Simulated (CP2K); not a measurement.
A self-consistent single point of the (001) slab of PbTe (cut from a parent of space group no. 225; 4 atoms in the cell) with CP2K.

Method of the run: PBE, GPW, DZVP-MOLOPT-SR-GTH basis, GTH-PBE potentials (GTH_POTENTIALS) (CP2K).

```
PbTe
1.0
    4.55421     0.00000     0.00000
   -4.55421     4.55421     0.00000
    0.00000     0.00000    17.22031
Pb Te
2 2
Direct
  0.00000   0.00000   0.59350
  0.00000   0.50000   0.40650
  0.00000   0.50000   0.59350
  0.00000   0.00000   0.40650
```

Reference input (self-consistent single point, DFT PBE, GPW, DZVP-MOLOPT-SR-GTH basis, GTH-PBE potentials (GTH_POTENTIALS)): CUTOFF = 400 Ry; REL_CUTOFF = 60 Ry; SMEAR/METHOD = FERMI_DIRAC; ELECTRONIC_TEMPERATURE = 580.23 K; KPOINTS/SCHEME = MONKHORST-PACK 4 4 1; GAMMA_CENTERED = T; XC_FUNCTIONAL = PBE; Pb/BASIS_SET = DZVP-MOLOPT-SR-GTH-q4; Pb/POTENTIAL = GTH-PBE-q4; Te/BASIS_SET = DZVP-MOLOPT-SR-GTH-q6; Te/POTENTIAL = GTH-PBE-q6; METHOD = GPW. This run's input differs from it in these lines:

```diff
@@ -40,3 +40,3 @@
     &KPOINTS
-      SCHEME MONKHORST-PACK 4 4 1
+      SCHEME MONKHORST-PACK 16 16 1
       GAMMA_CENTERED T
```

Log, with long lists cut:

```
 SCF WAVEFUNCTION OPTIMIZATION

  Step     Update method      Time    Convergence         Total energy    Change
     1 NoMix/Diag. 0.20E+00      -     0.42398635       -23.4944165401 -2.35E+01
     2 Broy./Diag. 0.20E+00      -     0.01757872       -23.2386883855  2.56E-01
     3 Broy./Diag. 0.20E+00      -     0.12994125       -23.3047294393 -6.60E-02
     4 Broy./Diag. 0.20E+00      -     0.00285981       -23.5449476335 -2.40E-01
     5 Broy./Diag. 0.20E+00      -     0.01415669       -23.5192463220  2.57E-02
     6 Broy./Diag. 0.20E+00      -     0.00111732       -23.5361290437 -1.69E-02
   [... 21 lines left out ...]
    28 Broy./Diag. 0.20E+00      -     0.00000171       -23.5121681716 -4.25E-06
    29 Broy./Diag. 0.20E+00      -     0.00000039       -23.5121685416 -3.70E-07
    30 Broy./Diag. 0.20E+00      -     0.00000101       -23.5121588969  9.64E-06
    31 Broy./Diag. 0.20E+00      -     0.00000005       -23.5121581721  7.25E-07
  *** SCF run converged in    31 steps ***

  Overlap energy of the core charge distribution:               0.00000000002169
  Self energy of the core charge distribution:                -49.94185139491211
  Core Hamiltonian energy:                                     10.07048378933116
  Hartree energy:                                              21.93564147379186
  Exchange-correlation energy:                                 -5.57643200208064
  Electronic entropic energy:                                  -0.00000003821441
  Fermi energy:                                                -0.02742558823147

  Total energy:                                               -23.51215817206236
  Total energy (extrapolated to T->0):                        -23.51215815295516

   [... lines left out ...]

 STRESS| Analytical stress tensor [bar]
 STRESS|                        x                   y                   z
 STRESS|      x        8.72376259641E+03  -6.90807705820E-02   4.98285164387E-11
 STRESS|      y       -6.90807705820E-02   8.72362152686E+03  -7.90017063149E-11
 STRESS|      z        4.98285164387E-11  -7.90017063149E-11  -1.22927796806E+04
 STRESS| 1/3 Trace                                             1.71820148088E+03
```

The run converged in 31 iterations. Against the reference run the free energy falls by 4.4 meV/atom, the largest force goes from 0.630 to 0.598 eV/Å and the gap on the mesh goes from 1.369 to 1.179 eV.

The starting cell has typed, rounded lattice constants, without a prior relaxation at this level. The slab is cut from that crystal, and its faces are unrelaxed. Its lattice was rescaled by up to half a per cent. Spin-orbit coupling is off. Spin polarisation is off, though cut faces can carry moments; a gap of a slab can lie between surface states. Values carry the incompleteness of an atom-centred basis.

Cost on one core of a shared machine: roughly 90 s.
